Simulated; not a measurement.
The parent structure is GaN in the zinc blende structure (space group F-43m, No. 216).

```yaml
crystal:
  lattice:
    - [0.00000, 2.27425, 2.27425]
    - [2.27425, 0.00000, 2.27425]
    - [2.27425, 2.27425, 0.00000]
  atoms:
    - { symbol: Ga, position: [0.00000, 0.00000, 0.00000] }
    - { symbol: N, position: [0.25000, 0.25000, 0.25000] }
```

Cartesian axes are those of the cell as printed.

Computed with PBE, scalar-relativistic without spin-orbit coupling.

Base values:

* **Band gap**: 1.54 eV
* **Electron mass**: 0.14 mₑ (at Γ)

One thing is altered: compressive biaxial strain of 2.08 % in the plane normal to [111], as in epitaxy on a mismatched substrate; the out-of-plane cell vector and the atoms relax.

Problem. How does this affect the band gap?

Solution. The band gap increases by 0.12 eV, from 1.54 eV to 1.66 eV.

Problem. Predict the new electron mass.

Solution. The electron mass becomes 0.15 mₑ out of plane, 0.16 mₑ in plane (at Γ) (base: 0.14 mₑ (at Γ)).

Problem. Estimate the effect on the ratio −ε⊥/ε∥.

Solution. The ratio −ε⊥/ε∥ comes out as 0.43.

Effective masses come from finite differences of ±0.01 Å⁻¹. Stability against distortions was not tested. This is not the structure that GaN has at room temperature and ambient pressure.
